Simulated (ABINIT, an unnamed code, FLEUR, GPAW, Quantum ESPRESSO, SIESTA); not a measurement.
# One structure in several programs: KMgF3 (P1, 5 atoms in the cell)

Self-consistent single point, at a second geometry (atoms moved at random). First geometry:

```
CELL_PARAMETERS angstrom
      3.99000     0.00000     0.00000
      0.00000     3.99000     0.00000
      0.00000     0.00000     3.99000
ATOMIC_POSITIONS crystal
  K  0.00000 0.00000 0.00000
  Mg 0.50000 0.50000 0.50000
  F  0.50000 0.00000 0.50000
  F  0.00000 0.50000 0.50000
  F  0.50000 0.50000 0.00000
```

Second geometry:
```
KMgF3
1.0
    3.99000     0.00000     0.00000
    0.00000     3.99000     0.00000
    0.00000     0.00000     3.99000
K Mg F
1 1 3
Direct
  0.99994   0.00478   0.01510
  0.50074   0.49968   0.50090
  0.50486   0.98451   0.49861
  0.00409   0.50377   0.49048
  0.49036   0.50726   0.99491
```

Shared settings, as the unnamed code writes them: kpoints.mp_grid.grid = 4 4 4; scf.occupations.method = fermi_dirac; scf.occupations.width = 0.05 eV. Potentials and cutoffs stand in the table.

```tsv
code	model	ΔF from the first geometry (meV/atom)	pressure (GPa)	largest force (eV/Å)	gap on the mesh (eV)	cutoff
Quantum ESPRESSO	PBE, SSSP 1.1.2 efficiency (PBE) pseudopotentials	8.7	3.55	0.816	7.267	50 Ry
GPAW	PBE, GPAW PAW datasets PBE (gpaw-data 1.0.1)	8.6	–	0.810	7.286	950 eV
unnamed code	PBE, default PAW files	8.5	3.32	0.801	7.291	420 eV
SIESTA	GGA PBE, numerical atomic orbitals TZP, PseudoDojo PBE standard norm-conserving potentials (rewritten from UPF to PSML)	9.4	3.82	0.891	7.035	grid 400 Ry
FLEUR	PBE, all-electron FLAPW (FLEUR), scalar-relativistic valence	8.8	–	–	7.440	Kmax 4.3 1/bohr
ABINIT	PBE, PAW (JTH v2.0 PBE PAW)	8.4	3.71	0.812	7.271	48 Ry
```

Size of the force on each atom (eV/Å): Sizes of forces hide their directions.

```
code                 K1    Mg2     F3     F4     F5
----------------  -----  -----  -----  -----  -----
Quantum ESPRESSO  0.177  0.381  0.816  0.297  0.321
GPAW              0.176  0.386  0.810  0.292  0.316
unnamed           0.176  0.372  0.801  0.292  0.316
SIESTA            0.201  0.452  0.891  0.314  0.339
ABINIT            0.181  0.383  0.812  0.288  0.310
```

A dash marks a value that a program does not give, or that is left out as unsure.

Gaps are read on the mesh.

The spread over the programs that give each value: ΔF from the first geometry within 1.0 meV/atom; pressure within 0.50 GPa; largest force within 0.090 eV/Å; gap on the mesh within 0.405 eV.

SIESTA uses small atom-centred bases, whose incompleteness enters pressures, forces and empty levels differently from a plane-wave cutoff. FLEUR treats all electrons, but the usual bases taken here (sphere radii, linearisation, local orbitals, empty states) were not tested for convergence, so the values are no reference for the others. The unnamed code's pressure is given at a fixed set of plane waves, as the other plane-wave codes print theirs; with its correction for the finite basis it is 3.84 GPa (the shift of 0.51 GPa shows how far the cutoff is from converged). The pressure of GPAW is left out: its cutoff lies under the one at which its stress was checked. In the gap, SIESTA (by 0.243) and FLEUR (by 0.162) lie more than 0.12 eV from the median of the plane-wave programs. In the force vectors, SIESTA (by 0.081) lies more than 0.08 eV/Å from the median of the plane-wave programs.

The starting cell has typed, rounded lattice constants, without a prior relaxation at this level. For this run, on top of that: atoms moved at random.

Left out of this page: CP2K (unsound by tests on forces, stress, charge or solver warnings).

Keys are those of the unnamed code.
